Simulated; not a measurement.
```
Al7LaN8
1.0
    6.52114     0.00000     0.00000
    0.00000     5.57361     0.01586
    0.00000     0.01450     5.19018
Al La N
7 1 8
Direct
  0.00000   0.31230   0.00532
  0.50000   0.33828   0.99172
  0.26204   0.84170   0.00543
  0.73796   0.84170   0.00543
  0.26349   0.16485   0.49104
  0.73651   0.16485   0.49104
  0.50000   0.67330   0.49484
  0.00000   0.66658   0.49299
  0.00000   0.25671   0.36477
  0.50000   0.34969   0.37087
  0.29058   0.85769   0.36230
  0.70942   0.85769   0.36230
  0.25339   0.17054   0.86726
  0.74661   0.17054   0.86726
  0.50000   0.66763   0.86791
  0.00000   0.66594   0.96750
```

The numbers are results of PBE (plane waves to 420 eV, PAW), not measurements. Spin–orbit coupling is left out; PBE gaps are too small against experiment. Its k-point mesh 3×4×4, Fermi–Dirac width 0.01 eV.

Q: Give the composition and order of this alloy cell, and its volume, bond lengths and gap.

A: A 16-atom cell of (Al,La)N started in the wurtzite structure, site fractions Al 0.875, La 0.125, short-range order -0.14 among the nearest mixed sites of the first mixed sublattice (0 is random, a negative value favours unlike neighbours), space group Pm at the end.
| Quantity | Value |
|---|---|
| volume per atom | 11.79 Å³ |
| Al–N bonds (within 1.22 times the sum of covalent radii) | 1.931 Å on average, from 1.840 to 1.980 (28) |
| La–N bonds (within 1.22 times the sum of covalent radii) | 2.579 Å on average, from 2.275 to 3.352 (6) |
| check of the structure type | not passed: over a tenth of the atoms count other neighbours than the ideal type within 1.2 times their shortest bond (scaled by covalent radii), so no mixing enthalpy is given |
| PBE gap over the mesh and listed points off it | 2.32 eV |
